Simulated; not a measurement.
# A computed series for Pb: response to strain

Base system: Pb in the fcc (Cu type) structure (space group Fm-3m, No. 225; a = 5.034 Å). Axes: x, y, z lie along the cube axes.

Strains are applied to the cell and any free atomic positions relax; under biaxial strain the out-of-plane vector relaxes too.

Levels (PAW): PBE (420 eV, without spin-orbit coupling); r2SCAN (500 eV, spin-orbit coupling left out); PBE+SOC (420 eV, noncollinear with spin-orbit coupling).

Pressures by level, all at the geometries relaxed with PBE:

```json
[
 {"case": "base", "PBE": "0.0 GPa", "r2SCAN": "-1.1 GPa", "PBE+SOC": "0.3 GPa"},
 {"case": "biaxial strain −0.81 %, plane normal [110], relaxed out of plane", "PBE": "0.3 GPa", "r2SCAN": "-0.8 GPa", "PBE+SOC": "0.5 GPa"},
 {"case": "isotropic strain −2.95 %", "PBE": "4.6 GPa", "r2SCAN": "3.4 GPa", "PBE+SOC": "4.4 GPa"},
 {"case": "isotropic strain +1.26 %", "PBE": "-1.4 GPa", "r2SCAN": "-2.5 GPa", "PBE+SOC": "-1.0 GPa"},
 {"case": "uniaxial strain ε_zz = −2.18 %", "PBE": "1.0 GPa", "r2SCAN": "-0.2 GPa", "PBE+SOC": "1.1 GPa"},
 {"case": "uniaxial strain ε_zz = −2.15 %", "PBE": "0.9 GPa", "r2SCAN": "-0.2 GPa", "PBE+SOC": "1.1 GPa"}
]
```

Single points use the geometry relaxed with PBE. Their cutoffs differ, which shifts pressures a little. Differences between runs with and without spin-orbit coupling are approximate. Without a gap, meshes like the base's 16×16×16 leave anisotropic stresses uncertain by several tenths of a GPa, and small strain energies with them. Whether these cells are dynamically stable was not tested.
